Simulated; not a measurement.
SrO: uniaxial strain ε_zz = −1.50 %

The parent structure is SrO in the rock salt structure (space group Fm-3m, No. 225; a = 5.122 Å). Axes: x, y, z lie along the cube axes.

It is then changed as follows: the cell is compressed by 1.50 % along z with no lateral relaxation, atoms relaxed at fixed cell.

Calculations: PBEsol (PAW; 420 eV plane waves; no SOC). k-mesh 11×11×11 (Γ-centred); smearing 0.05 eV (Fermi–Dirac).

```csv
quantity,base,changed,shift
volume per atom,16.80 Å³,16.55 Å³,-0.25 Å³
space group,Fm-3m (No. 225),I4/mmm (No. 139),–
energy relative to the base (free energy F),0 meV/atom,+2.3 meV/atom,+2.3 meV/atom
"pressure (mean of the normal stresses, compression positive)",0.00 GPa,1.52 GPa,+1.52 GPa
band gap,3.20 eV,3.11 eV,-0.09 eV
gap character,–,"indirect, Γ → M",–
smallest direct gap,3.26 eV,3.21 eV,-0.05 eV
electron mass,"1.2 mₑ along k, 0.39 mₑ across (at X)","1.2 mₑ along k, 0.39 mₑ across (at X)",–
"valence-band top at Γ (three highest levels, from the VBM)","0.00, 0.00, 0.00 eV","0.00, -0.06, -0.06 eV",–
"stress (xx, yy, zz, yz, xz, xy; compression positive)",–,"(0.76, 0.76, 3.03, 0.00, 0.00, 0.00) GPa",–
```

Cost of the whole job for the changed cell (relaxation, final SCF and bands): around 17 core-seconds (rough).

Effective masses come from finite differences of ±0.01 Å⁻¹. Along k means along the line from Γ to the band edge. No phonon test of stability was made. Labels are those of the standard path for the cell's own space group.
